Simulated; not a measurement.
ZnO under load (space group P6_3mc), the program with PBE with spin-orbit coupling, rigid bands. Condition of this run: biaxial stress in the c plane of -2.2 GPa (compression positive) (the target of the relaxation). Band gap 0.80 eV, N_c = 1.64e18 cm⁻³ and N_v = 7.67e19 cm⁻³ at 300 K, conductivity masses along z (a = (3.26, 0.00, 0.00) Å; b = (-1.63, 2.83, 0.00) Å; c = (0.00, 0.00, 5.16) Å) of 0.170 mₑ (electrons) and 2.94 mₑ (holes). Take k_BT = 0.02585 eV.

Task: What thermal injection velocity √(2k_BT/πm) limits a ballistic channel along the direction named?

Result: 1.30e7 cm/s for electrons and 3.14e6 cm/s for holes, a ratio of √(m_h/m_e) = 4.16, for dilute carriers.

Task: Find the intrinsic carrier density and the intrinsic Fermi level.

Result: n_i = √(N_c N_v) exp(−E_g/2k_BT) = 1.12e19 × exp(−15.47) = 2.1e12 cm⁻³. The level lies (k_BT/2) ln(N_v/N_c) = 50 meV from mid-gap (positive towards the conduction band). Each 0.1 eV added to the gap lowers n_i by a factor of 6.9.

Task: A film of it is 5 nm thick, with its normal along the direction named. Estimate the confinement energies in an infinite well.

Result: ħ²π²/(2m t²) = 0.376 eV·nm²/(m/mₑ × t²) gives 88.5 meV for electrons and 5.12 meV for holes, so the gap would widen to about 0.89 eV. Finite barriers and nonparabolic bands lower this, and with several valleys or bands the heaviest mass along the normal sets the lowest level, not this average.

Rigid bands with the computed gap, which PBE puts far too low for ZnO, so the real intrinsic density is many orders of magnitude smaller; masses take one relaxation time for all states. Geometry: cell and atoms relaxed with PBEsol.
